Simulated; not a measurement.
rock salt GaN, (001) cell, strained to VN (GaN held in this type, which need not be the stable form; held in plane at the lattice of VN): strain -3.60 and -3.60 % in plane, +4.03 % along the normal after relaxing.

```
CELL_PARAMETERS angstrom
      2.90946     0.00000     0.00000
      0.00000     2.90946     0.00000
      0.00000     0.00000     4.44042
ATOMIC_POSITIONS crystal
  Ga 0.00000 0.00000 0.00000
  N  0.50000 0.50000 0.00000
  Ga 0.50000 0.50000 0.50000
  N  0.00000 0.00000 0.50000
```

Methods: PBE (plane waves to 420 eV, PAW); HSE06 (plane waves to 420 eV, PAW). Geometries and values that name no level are of the first. Spin–orbit coupling is left out; PBE gaps are too small against experiment. Its k-point mesh 11×11×7, Fermi–Dirac width 0.01 eV. HSE06 ran on meshes of its own (7×7×5); its edges and gaps are taken over the mesh and over extra points off it, mostly where PBE has its edges.

All levels ran on one geometry.

```
level     mesh  gap (eV)  valence edge over the mean potential (eV)  conduction edge (eV)
-----  -------  --------  -----------------------------------------  --------------------
PBE    11×11×7      0.32                                       6.96                  7.28
HSE06    7×7×5      1.58                                       6.18                  7.76
```
